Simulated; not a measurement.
**CdS, response to strain**

Base system: CdS in the zinc blende structure (space group F-43m, No. 216; a = 5.9267 Å). Axes: x, y, z lie along the cube axes.

Strains are applied to the cell and any free atomic positions relax.

Computed with plane-wave PAW DFT at the PBE level (unnamed code 420 eV), no spin-orbit coupling.

Notes on the quantities. energy relative to the base: free energy F; pressure: mean of the normal stresses, compression positive.

```csv
change,energy relative to the base,pressure,band gap,shortest interatomic distance
base,0 meV/atom,0.00 GPa,1.04 eV,2.566 Å
uniaxial strain ε_zz = −3.00 %,+5.0 meV/atom,1.72 GPa,1.05 eV,2.541 Å
uniaxial strain ε_zz = −2.50 %,+3.4 meV/atom,1.42 GPa,1.05 eV,2.545 Å
uniaxial strain ε_zz = −1.00 %,+0.5 meV/atom,0.55 GPa,1.04 eV,2.558 Å
uniaxial strain ε_zz = −0.50 %,+0.1 meV/atom,0.27 GPa,1.04 eV,2.562 Å
uniaxial strain ε_zz = +1.00 %,+0.5 meV/atom,-0.52 GPa,1.01 eV,2.575 Å
uniaxial strain ε_zz = +1.50 %,?,?,?,?
uniaxial strain ε_zz = +2.00 %,+2.1 meV/atom,-1.02 GPa,0.98 eV,2.584 Å
uniaxial strain ε_zz = +2.50 %,+3.3 meV/atom,-1.26 GPa,0.96 eV,2.588 Å
uniaxial strain ε_zz = +3.00 %,+4.8 meV/atom,-1.49 GPa,0.94 eV,2.592 Å
```

Problem. Complete the table.

Solution. 
- uniaxial strain ε_zz = +1.50 %, energy relative to the base: +1.2 meV/atom
- uniaxial strain ε_zz = +1.50 %, pressure: -0.77 GPa
- uniaxial strain ε_zz = +1.50 %, band gap: 0.99 eV
- uniaxial strain ε_zz = +1.50 %, shortest interatomic distance: 2.579 Å

Whether these cells are dynamically stable was not tested.
